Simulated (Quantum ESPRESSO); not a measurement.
## Worked example: self-consistent single point of CaTiS2 (P-3m1, 4 atoms in the cell) in Quantum ESPRESSO

Computed with PBEsol, SSSP 1.1.2 efficiency (PBE) pseudopotentials (plane waves; Quantum ESPRESSO).

The input file:

```fortran
&CONTROL
   calculation = 'scf'
   prefix = 'catis2'
   outdir = './tmp'
   pseudo_dir = './'
   tprnfor = .true.
   tstress = .true.
/
&SYSTEM
   ibrav = 4
   celldm(1) = 6.88831646
   celldm(3) = 1.7945812327
   nat = 4
   ntyp = 3
   ecutwfc = 50
   ecutrho = 400
   occupations = 'smearing'
   smearing = 'fermi-dirac'
   degauss = 0.0073499
   input_dft = 'pbesol'
/
&ELECTRONS
   conv_thr = 1.0d-10
   mixing_beta = 0.4
/
ATOMIC_SPECIES
Ca    40.0780  Ca_pbe_v1.uspp.F.UPF
Ti    47.8670  ti_pbe_v1.4.uspp.F.UPF
S     32.0600  s_pbe_v1.4.uspp.F.UPF
ATOMIC_POSITIONS {alat}
Ca    0.00000000    0.00000000    0.89729062
Ti    0.00000000    0.00000000    0.00000000
S     0.00000000    0.57735027    1.40038352
S     0.50000000    0.28867514    0.39419771
K_POINTS {automatic}
7 7 4  0 0 0
```

Output (repeated stretches shortened):

```
     G-vector sticks info
     --------------------
     sticks:   dense  smooth     PW     G-vecs:    dense   smooth      PW
     Sum        1285     649    199                68455    24247    3925

     bravais-lattice index     =            4
     lattice parameter (alat)  =       6.8883  a.u.
     unit-cell volume          =     507.9641 (a.u.)^3
     number of atoms/cell      =            4
     number of atomic types    =            3
     number of electrons       =        34.00
     number of Kohn-Sham states=           21
     kinetic-energy cutoff     =      50.0000  Ry
     charge density cutoff     =     400.0000  Ry
     scf convergence threshold =      1.0E-10
     mixing beta               =       0.4000
     number of iterations used =            8  plain     mixing
     Exchange-correlation= PBESOL
                           (   1   4  10   8   0   0   0)

     crystal axes: (cart. coord. in units of alat)
               a(1) = (   1.000000   0.000000   0.000000 )
               a(2) = (  -0.500000   0.866025   0.000000 )
               a(3) = (   0.000000   0.000000   1.794581 )

     reciprocal axes: (cart. coord. in units 2 pi/alat)
               b(1) = (  1.000000  0.577350 -0.000000 )
               b(2) = (  0.000000  1.154701  0.000000 )
               b(3) = (  0.000000 -0.000000  0.557233 )

     ./Ca_pbe_v1.uspp.F.UPF
     Pseudo is Ultrasoft + core correction, Zval = 10.0
     Using radial grid of  845 points,  6 beta functions with:
     Q(r) pseudized with  8 coefficients,  rinner =    1.500   1.500   1.500
                                                       1.500   1.500

     ./ti_pbe_v1.4.uspp.F.UPF
     Pseudo is Ultrasoft + core correction, Zval = 12.0
     Using radial grid of  851 points,  6 beta functions with:
     Q(r) pseudized with  6 coefficients,  rinner =    1.000   1.000   1.000
                                                       1.000   1.000

     ./s_pbe_v1.4.uspp.F.UPF
     Pseudo is Ultrasoft + core correction, Zval =  6.0
     Using radial grid of  907 points,  6 beta functions with:
     Q(r) pseudized with  8 coefficients,  rinner =    1.300   1.300   1.300
                                                       1.300   1.300

     atomic species   valence    mass     pseudopotential
     Ca               10.00    40.07800     Ca( 1.00)
     Ti               12.00    47.86700     Ti( 1.00)
     S                 6.00    32.06000     S ( 1.00)

     12 Sym. Ops., with inversion, found

   Cartesian axes

     site n.     atom                  positions (alat units)
         1        Ca     tau(   1) = (   0.0000000   0.0000000   0.8972906  )
         2        Ti     tau(   2) = (   0.0000000   0.0000000   0.0000000  )
         3        S      tau(   3) = (   0.0000000   0.5773503   1.4003835  )
         4        S      tau(   4) = (   0.5000000   0.2886751   0.3941977  )

     number of k points=    28  Fermi-Dirac smearing, width (Ry)=  0.0073
                       cart. coord. in units 2pi/alat
        k(    1) = (   0.0000000   0.0000000   0.0000000), wk =   0.0102041
        k(    2) = (   0.0000000   0.0000000   0.1393083), wk =   0.0204082
        k(    3) = (   0.0000000   0.0000000  -0.2786165), wk =   0.0102041
   [... 25 lines left out ...]

     Dense  grid:    68455 G-vectors     FFT dimensions: (  45,  45,  80)

     Smooth grid:    24247 G-vectors     FFT dimensions: (  32,  32,  60)

     Initial potential from superposition of free atoms

     starting charge      32.9944, renormalised to      34.0000

     negative rho (up, down):  8.398E-04 0.000E+00

     Self-consistent Calculation

     iteration #  1     ecut=    50.00 Ry     beta= 0.40
     Davidson diagonalization with overlap
     ethr =  1.00E-02,  avg # of iterations =  2.0

     negative rho (up, down):  5.138E-04 0.000E+00

     total energy              =    -241.57717540 Ry
     estimated scf accuracy    <       1.67127936 Ry

     iteration #  2     ecut=    50.00 Ry     beta= 0.40
     Davidson diagonalization with overlap
     ethr =  4.92E-03,  avg # of iterations =  7.1

     negative rho (up, down):  5.784E-04 0.000E+00

     total energy              =    -241.82904426 Ry
     estimated scf accuracy    <       4.51943906 Ry

     iteration #  3     ecut=    50.00 Ry     beta= 0.40
     Davidson diagonalization with overlap
     ethr =  4.92E-03,  avg # of iterations =  4.6

     negative rho (up, down):  5.776E-04 0.000E+00

     total energy              =    -242.31696720 Ry
     estimated scf accuracy    <       0.09206027 Ry

   [... 13 blocks of this kind left out ...]

     iteration # 17     ecut=    50.00 Ry     beta= 0.40
     Davidson diagonalization with overlap
     ethr =  1.89E-10,  avg # of iterations =  4.0

     negative rho (up, down):  5.321E-04 0.000E+00

     total energy              =    -242.29808868 Ry
     estimated scf accuracy    <          2.4E-09 Ry

     iteration # 18     ecut=    50.00 Ry     beta= 0.40
     Davidson diagonalization with overlap
     ethr =  6.98E-12,  avg # of iterations =  5.1

     negative rho (up, down):  5.321E-04 0.000E+00

     End of self-consistent calculation

          k = 0.0000 0.0000 0.0000 (  3021 PWs)   bands (ev):

   -46.9146 -30.4184 -23.2611 -23.2611 -23.0816 -11.5521 -11.4487 -11.4487
    -4.1535  -2.9197   3.9378   6.5585   6.5585   7.8393   8.4213   8.4213
     9.7174  10.5350  10.5350  11.6463  11.6463

          k = 0.0000 0.0000 0.1393 (  3052 PWs)   bands (ev):

   -46.9146 -30.4184 -23.2612 -23.2612 -23.0811 -11.5565 -11.4487 -11.4487
    -4.0242  -3.0976   4.3395   6.6512   6.6512   6.9816   8.1670   8.1670
    10.3022  10.6021  10.6021  12.0707  12.0707

   [... 26 blocks of this kind left out ...]

     the Fermi energy is    10.7012 ev

!    total energy              =    -242.29808869 Ry
     estimated scf accuracy    <          6.4E-11 Ry
     smearing contrib. (-TS)   =      -0.00562838 Ry
     internal energy E=F+TS    =    -242.29246030 Ry

     The total energy is F=E-TS. E is the sum of the following terms:
     one-electron contribution =     -77.81201110 Ry
     hartree contribution      =      51.37156079 Ry
     xc contribution           =     -46.52374725 Ry
     ewald contribution        =    -169.32826274 Ry

     convergence has been achieved in  18 iterations

     negative rho (up, down):  5.321E-04 0.000E+00

     Forces acting on atoms (cartesian axes, Ry/au):

     atom    1 type  1   force =     0.00000000    0.00000000    0.00000000
     atom    2 type  2   force =     0.00000000    0.00000000    0.00000000
     atom    3 type  3   force =     0.00000000    0.00000000    0.00318861
     atom    4 type  3   force =     0.00000000    0.00000000   -0.00318861

     Total force =     0.004509     Total SCF correction =     0.000006

     negative rho (up, down):  5.321E-04 0.000E+00
          total   stress  (Ry/bohr**3)                   (kbar)     P=      -34.75
  -0.00024725  -0.00000000   0.00000000          -36.37       -0.00        0.00
  -0.00000000  -0.00024725  -0.00000000           -0.00      -36.37       -0.00
   0.00000000  -0.00000000  -0.00021420            0.00       -0.00      -31.51

   JOB DONE.
```

The run converged in 18 iterations.

The starting cell comes from a database of computed structures (which also holds hypothetical and non-ambient phases and stackings), without a prior relaxation at this level. Spin polarisation is off, so a magnetic state, if there is one, cannot be reached. With a pressure of about -3 GPa the cell is away from its equilibrium volume at this level.

Cost on one core of a shared machine: roughly 60 s.
